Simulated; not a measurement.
Consider the energy of the reaction as written. Reaction: 1/2 cell B → cell A. The sign is products less reactants.

Cell A: a sheet of composition Sn, 1 atom, square cell of 2.96 Å (8.8 Å²), symmetry P4/mmm, 0.0 Å thick under 16 Å of vacuum, in-plane vectors relaxed; planes from bottom to top: Sn; a model cell; spin state with PBE: run without spin, k-point mesh 22×22×1.
```yaml
crystal:
  lattice:
    - [2.96134, 0.00000, 0.00000]
    - [0.00000, 2.96134, 0.00000]
    - [0.00000, 0.00000, 16.00000]
  atoms:
    - { symbol: Sn, position: [0.00000, 0.00000, 0.50000] }
```

Cell B: a sheet of composition Sn2 laid out as a (111) plane of Sn (grey tin, Fd-3m), 2 atoms, hexagonal cell of 4.71 Å (19.2 Å²), symmetry P-3m1, 0.8 Å thick under 16 Å of vacuum, in-plane vectors held at the crystal's; planes from bottom to top: Sn × 2; all atoms within 0.5 Å of the crystal's sites, so no reconstruction; a model cell; spin state with PBE: run without spin, k-point mesh 11×11×1.
```
CELL_PARAMETERS angstrom
      4.70569     0.00000     0.00000
     -2.35285     4.07525     0.00000
      0.00000     0.00000    16.85467
ATOMIC_POSITIONS crystal
  Sn 0.33333 0.66667 0.52479
  Sn 0.66667 0.33333 0.47521
```

All numbers come from an electronic-structure code, plane waves with PAW, its PAW set soft_1, cutoff 420 eV, 500 eV for r2SCAN. The structures are at rest with PBE, within the held lattices; other levels are single points on them. Neutral cells; Fermi-Dirac smearing of at most 0.10 eV in the solids, energies taken to zero width. The lattices are those relaxed with PBE or held as stated, so at other levels the solids can be strained, which adds to the spread. A dispersion term (D3(BJ), or D4 for r2SCAN) was computed beside these levels and is taken off wherever the name lacks it. No zero-point or thermal terms. Spin-orbit coupling is left out. The cells' k-point meshes differ in density, so the last digit is unsettled. Cell A has a single atom, so it can't buckle or pair up its atoms; such distortions need a larger cell, may lie lower and weren't tried. Cell B has symmetry P-3m1 and got no random move, so less symmetric positions, which may lie lower, weren't tried.

### Question
What value does PBE give?

### Answer
0.12 eV, for 1/2 cell B → cell A.

### Question
How does the value move with the functional?

### Answer
| Method | value (eV) | less PBE |
|---|---|---|
| r2SCAN | 0.16 | 0.04 |

Both levels put cell A above cell B per atom, r2SCAN by somewhat more than PBE.
